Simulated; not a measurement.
Cubic perovskite SrZrO3 (cubic high-temperature phase), treated with PBE-D3(BJ) (PAW).

Excerpt of the program's output:

```
WARN output.stress: scf.convergence.dr2_threshold = 1e-7 eV (the SCF's general default) is looser than the 5e-10 eV advised for a printed stress (1e-10 eV for …
Relaxation: its limit of steps is 80 (relax.max_steps)
Crystal: 5 atoms, lattice volume = 69.974 Å³
Basis set: ecut = 520 eV, 1863 PW (Γ), exchange–correlation on 64×64×64 points (8 copies of the dense FFT grid, shifted against one another)
Symmetry: 48 space group operations
Space group: Pm-3m (ITA 221), of the structure as read, at distance tolerance 4.1e-5 Å
k-points: 35 of 512
Initial density: superposition of atomic densities (chi_scale 0.1, normalization cell, long waves kept (reshape's long-wave potential 0.00 eV rms))
Functional: x = pbe(κ = 0.804, μ = 0.2195149727645171), c = pbe(β = 0.06672455060314922)
SCF iter   1: F=—  HF=-9440.449493 eV  |F-HF|=—  |Δ(HF+E_count)|=         —  Δρ=5.01e-2  dr2=1.26e0
SCF iter   2: F=—  HF=-9440.361495 eV  |F-HF|=—  |Δ(HF+E_count)|=   8.80e-2  Δρ=2.57e-2  dr2=3.95e-1
  ...
SCF iter   7: F=—  HF=-9440.385588 eV  |F-HF|=—  |Δ(HF+E_count)|=   4.19e-5  Δρ=3.36e-5  dr2=1.05e-6
SCF iter   8: F=-9440.385589 eV  HF=-9440.385589 eV  |F-HF|=1.45e-8  |Δ(HF+E_count)|=   6.87e-7  Δρ=5.27e-6  dr2=9.69e-9
SCF 1 converged in 8 iterations: F = -9440.385589 eV  dr2 = 9.69e-9
relax step   1: F+E_penalty+E_count = -9440.38558919 eV  Δ(F+E_penalty+E_count) = +0.000e0 eV  max|allowed force component| = 6.903e-30 eV/Å  Δτ_max = 0.0000 Å  (8 SCF iters, accepted)
SCF converged after 8 iterations
Free energy (F): -9440.385589 eV
Internal energy: -9440.385589 eV  (E = F + TS)
E sigma→0 (E₀):  -9440.385589 eV
--- Forces (eV/Å), atoms counted from 1 ---
  atom   1  Sr    -0.00000000     0.00000000     0.00000000
  atom   2  Zr    -0.00000000     0.00000000     0.00000000
  atom   3  O      0.00000000     0.00000000     0.00000000
  atom   4  O      0.00000000    -0.00000000     0.00000000
  atom   5  O      0.00000000     0.00000000     0.00000000
--- Stress (GPa, compression-positive) ---
        3.340602       0.000000       0.000000
        0.000000       3.340602      -0.000000
        0.000000      -0.000000       3.340602
  P = ⅓ Tr σ = 3.3406 GPa (33.406 kbar)
```

**Question.** Write an input file that could have produced this run (the log leaves some choices open).

**Answer.** Several could match; the one computed here: 
Input:
```yaml
crystal:
  lattice:
    - [4.1207711025, 0.0, 0.0]
    - [0.0, 4.1207711025, 0.0]
    - [0.0, 0.0, 4.1207711025]
  atoms:
    - { symbol: Sr, position: [0.5, 0.5, 0.5] }
    - { symbol: Zr, position: [0.0, 0.0, 0.0] }
    - { symbol: O, position: [0.0, 0.5, 0.0] }
    - { symbol: O, position: [0.5, 0.0, 0.0] }
    - { symbol: O, position: [0.0, 0.0, 0.5] }
basis:
  ecutwfc: 520
  ecutrho_ratio: 4
  xc_grid: 2
kpoints:
  mp_grid: { grid: [8, 8, 8] }
hamiltonian:
  xc: pbe
  dispersion: d3bj
  pseudopotentials: { paw: { folder: ./paw }, kind: paw }
scf:
  occupations: { method: fermi_dirac, width: 0.01 }
output:
  forces: true
  stress: true
  eigenvalues: false
relax:
  f_tol: 0.004
  escape_saddle: false
  max_steps: 80
```

The cell is one volume of an energy–volume scan, off the minimum.

Note: the relaxation could not lower the start's symmetry, so the cell can be a saddle point above a distorted one.
